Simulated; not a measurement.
Data:

```
SiAs
1.0
    7.80843    -1.79376     0.00000
    7.80843     1.79376     0.00000
   -2.57462     0.00000     8.93570
Si As
6 6
Cartesian
  7.50550   0.00000   8.19950
  5.53675   0.00000   0.73621
  9.53845   0.00000   7.06260
  3.50379   0.00000   1.87311
 -0.45237   0.00000   5.26233
 13.49462   0.00000   3.67337
 -1.59308   0.00000   7.35650
 14.63532   0.00000   1.57920
  3.23956   0.00000   7.32831
  9.80268   0.00000   1.60739
  8.83659   0.00000   4.80504
  4.20566   0.00000   4.13066
```

No spin polarisation.

Level of theory: PBEsol (plane waves to 420 eV, PAW, no spin-orbit coupling). Settings: 8×8×3 k-points, 0.05 eV Fermi–Dirac smearing.

Task: Predict the space group and pressure.

Result: The space group comes out as C2/m (No. 12) and the pressure (mean of the normal stresses, compression positive) is 3.17 GPa.

The cells carry an imposed strain or load. No phonon test of stability was made. The cell was made from SiAs (space group C2/m, No. 12; the known layered phase) by this change: isotropic strain −2.23 %. No dispersion term is included in the PBEsol runs.

The program is a quantum-chemistry and plane-wave code.
